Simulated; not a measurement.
**(BeS)4/(ZnO)5 zinc blende (111) superlattice on ZnO (ZnO held in this type, which need not be the stable form)**

A (111) superlattice of 4 double layers of BeS and 5 of ZnO (both in the zinc blende type), in-plane lattice that of ZnO; the cell holds Be4S4Zn5O5 (ZnO held in this type, which need not be the stable form).

Computed with PBE (plane waves to 420 eV, PAW). Scalar-relativistic, without spin–orbit coupling; PBE gaps are too small against experiment. Its k-point mesh 9×9×1, Fermi–Dirac width 0.01 eV.

| Quantity | Result |
|---|---|
| period | 25.03 Å |
| in-plane lattice vector | 3.266 Å |
| strain of bulk BeS held on this lattice, in plane and along the normal | -5.29 %, then +2.12 % |
| PBE gap of the superlattice over the mesh and listed points off it | closed, bands overlapping by 0.2 eV |
| slope of the mean potential energy in BeS | -1.8 MV/cm × e |
| slope of the mean potential energy in ZnO | +3.1 MV/cm × e |

```xyz
18
Lattice="3.2656 0.0000 0.0000 -1.6328 2.8281 0.0000 0.0000 0.0000 25.0294" Properties=species:S:1:pos:R:3 pbc="T T T"
Be     0.0000     0.0000    -0.1042
S      0.0000     0.0000     1.9997
Be     0.0000     1.8854     2.7650
S      0.0000     1.8854     4.8724
Be     1.6328     0.9427     5.6395
S      1.6328     0.9427     7.7486
Be     0.0000     0.0000     8.5151
S      0.0000     0.0000    10.6116
Zn     0.0000     1.8854    11.8173
O      0.0000     1.8854    13.7701
Zn     1.6328     0.9427    14.4764
O      1.6328     0.9427    16.4537
Zn     0.0000     0.0000    17.1436
O      0.0000     0.0000    19.1345
Zn     0.0000     1.8854    19.8055
O      0.0000     1.8854    21.8076
Zn     1.6328     0.9427    22.4753
O      1.6328     0.9427    24.4970
```
